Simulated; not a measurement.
We look at the energy of the planar defects of cell A: its excess over the perfect crystal divided by two times its cross-section, so a mean of the two. Reaction: 48 Rh (fcc) → cell A.

Cell A: a periodic cell of Rh (fcc, Fm-3m) with two Σ5 (310)[001] symmetric tilt grain boundaries, the grains also shifted along the boundary, composition Rh48, 23.2 Å² in cross-section and 29.8 Å long, its in-plane vectors held at the host's; spin state with PBE: run without spin, k-point mesh 10×6×2.
```xyz
48
Lattice="3.8319 0.0000 0.0000 0.0000 6.0588 0.0000 0.0000 0.0000 29.7955" Properties=species:S:1:pos:R:3 pbc="T T T"
Rh     0.0000     5.5573     1.6924
Rh     0.0000     1.9340     0.3949
Rh     0.0000     3.1360     2.9152
Rh     1.9160     3.7337     1.1899
Rh     1.9160     0.0144    -0.0034
Rh     1.9160     1.3084     2.2865
Rh     0.0000     4.3390     5.3403
Rh     0.0000     0.7088     4.1268
Rh     0.0000     1.9157     6.5483
Rh     1.9160     2.5253     4.7220
Rh     1.9160     4.9566     3.5483
Rh     1.9160     0.1096     5.9542
Rh     0.0000     3.1295     8.9872
Rh     0.0000     5.5453     7.7550
Rh     0.0000     0.6982    10.1608
Rh     1.9160     1.3159     8.3689
Rh     1.9160     3.7391     7.1609
Rh     1.9160     4.9461     9.5824
Rh     0.0000     1.9212    12.5193
Rh     0.0000     4.3465    11.4227
Rh     0.0000     5.6404    13.7126
Rh     1.9160     0.0976    12.0168
Rh     1.9160     2.5189    10.7940
Rh     1.9160     3.7209    13.3143
Rh     0.0000     2.5279    26.9146
Rh     0.0000     4.9634    28.2120
Rh     0.0000     0.1066    25.6918
Rh     1.9160     0.7043    27.4171
Rh     1.9160     3.0438    28.6104
Rh     1.9160     4.3378    26.3205
Rh     0.0000     1.3096    23.2667
Rh     0.0000     3.7382    24.4802
Rh     0.0000     4.9451    22.0587
Rh     1.9160     5.5547    23.8849
Rh     1.9160     1.9272    25.0586
Rh     1.9160     3.1390    22.6527
Rh     0.0000     0.1001    19.6198
Rh     0.0000     2.5159    20.8520
Rh     0.0000     3.7276    18.4461
Rh     1.9160     4.3453    20.2380
Rh     1.9160     0.7097    21.4460
Rh     1.9160     1.9167    19.0245
Rh     0.0000     4.9506    16.0877
Rh     0.0000     1.3171    17.1842
Rh     0.0000     2.6110    14.8943
Rh     1.9160     3.1270    16.5902
Rh     1.9160     5.5483    17.8129
Rh     1.9160     0.6915    15.2927
```

Reference: Rh (fcc, Fm-3m), 1 atom in the cell, the relaxed perfect crystal repeated, atoms not moved again; spin state with PBE: run without spin, k-point mesh 10×6×58 on the run's own vectors.

Plane-wave PAW calculations with the program, its default PAW set, cutoff 420 eV, 500 eV for r2SCAN. The structures are at rest with PBE, within the held lattices; other levels are single points on them. Neutral cells; Fermi-Dirac smearing of at most 0.10 eV in the solids, energies taken to zero width. The lattices are those relaxed with PBE, so at other levels the solids can be strained, which adds to the spread. Larger cells are relaxed from a start prepared with the learned potential CHGNet, on a coarser mesh till forces fall under 0.03 eV/Å, which some starts already meet. A dispersion term (D3(BJ), or D4 for r2SCAN) was computed beside these levels and is taken off wherever the name lacks it. The PAW files were made for PBE and serve at the other functionals too. Space groups of crystals are read within 0.01 Å. No zero-point or thermal terms. No structure search was made; lower ones may exist. Values are for these cell sizes. The meshes may leave some tens of mJ/m² unsettled. Cell A has symmetry Pnma within 0.02 Å and got no random move, so less symmetric positions, which may lie lower, weren't tried. Values are rounded to 10 mJ/m².

Give the value at the level r2SCAN.

1480 mJ/m², for 48 Rh (fcc) → cell A.

What do the other levels give, and how wide is the spread?


```tsv
Method	value (mJ/m²)	less r2SCAN
PBE	1410	-70
```

The two levels shown differ by 70 mJ/m², with r2SCAN the higher.
